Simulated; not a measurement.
# Short convergence ladders for LiI (I4mm, 2 atoms in the cell)

```yaml
crystal:
  lattice:
    - [0.00000, 3.02505, 3.02505]
    - [3.02505, 0.00000, 3.02505]
    - [3.02505, 3.02505, 0.00000]
  atoms:
    - { symbol: Li, position: [0.00826, 0.00826, 0.99174] }
    - { symbol: I, position: [0.50000, 0.50000, 0.50000] }
```

Base method: PBE (plane waves, PAW).

Base settings: basis.ecutwfc = 420 eV; kpoints.mp_grid.grid = 7 7 7; hamiltonian.xc = pbe; hamiltonian.pseudopotentials = {kind: paw} (the program's default PAW files); scf.occupations.method = fermi_dirac; scf.occupations.width = 0.05 eV.

The count of work is k-points × plane waves × bands × iterations; it is no time. 

**The cutoff for other potential files**

Level: DFT, PBE, plane waves, harder PAW files (source: dft).

In this ladder: hamiltonian.pseudopotentials = {kind: paw, source: dft}.

The second cell is the first with its lattice scaled by 0.98.

The mesh stays at the base's, so the ladder's end is converged at best in this setting alone.

The first pressure column holds the program's estimate of the finite-basis (Pulay) stress, which hides part of the cutoff error; the other is without it.

Only quantities that move along the ladder and can be compared are tabulated.

| basis.ecutwfc | free energy less the last step's (meV/atom) | energy of the compressed cell less the first (meV/atom) | pressure (GPa) | pressure without the Pulay estimate (GPa) | gap on the mesh (eV) | count of work / last |
|---|---|---|---|---|---|---|
| 350 eV | 527.80 | 0.17 | -0.38 | -17.66 | 4.178 | 0.11 |
| 430 eV | 85.86 | 3.21 | -0.29 | -3.32 | 4.190 | 0.13 |
| 545 eV | 8.06 | 3.54 | -0.26 | -0.62 | 4.195 | 0.18 |
| 665 eV | 0.58 | 3.49 | -0.27 | -0.29 | 4.194 | 0.23 |
| 780 eV | 0.22 | 3.47 | -0.27 | -0.27 | 4.194 | 0.30 |
| 935 eV | 0.13 | 3.46 | -0.27 | -0.27 | 4.194 | 0.40 |
| 1170 eV | 0.07 | 3.46 | -0.27 | -0.27 | 4.194 | 0.55 |
| 1560 eV | 0.00 | 3.46 | -0.27 | -0.27 | 4.194 | 1.0 |

Coarsest basis.ecutwfc that holds the pressure within 0.05 GPa of the last step, with all finer ones: 430 eV, at 0.13 of the last step's count of work; the step before is off by 0.11 GPa.

Coarsest basis.ecutwfc that holds the gap on the mesh within 0.01 eV of the last step, with all finer ones: 430 eV, at 0.13 of the last step's count of work; the step before is off by 0.016 eV.

Coarsest basis.ecutwfc that holds the free energy within 0.5 meV/atom of the last step, with all finer ones: 780 eV, at 0.30 of the last step's count of work; the step before is off by 0.58 meV/atom.

The energy difference between the two cells stays within 1 meV/atom of the last step's from 430 eV on, the total only from 665 eV on: much of the error is common to both cells and cancels.

At the lowest cutoff the pressure without the Pulay estimate lies 17.4 GPa under the last step's, the usual sign of Pulay stress in an incomplete plane-wave basis.

**The density cutoff**

The mesh stays at the base's, so the ladder's end is converged at best in this setting alone.

Only quantities that move along the ladder and can be compared are tabulated.

```csv
basis.ecutrho_ratio,free energy less the last step's (meV/atom)
2,-0.96
3,-0.04
4,-0.01
5,0.00
6,0.00
8,0.00
10,0.00
12,0.00
16,0.00
```

Coarsest basis.ecutrho_ratio that holds the free energy within 0.5 meV/atom of the last step, with all finer ones: 3; the step before is off by 0.96 meV/atom.

On the base run: the starting cell has typed, rounded lattice constants, without a prior relaxation at this level. Its lattice was rescaled by up to half a per cent. One atom was moved a little off its site on purpose. Spin-orbit coupling is off.

Keys are those of the program.
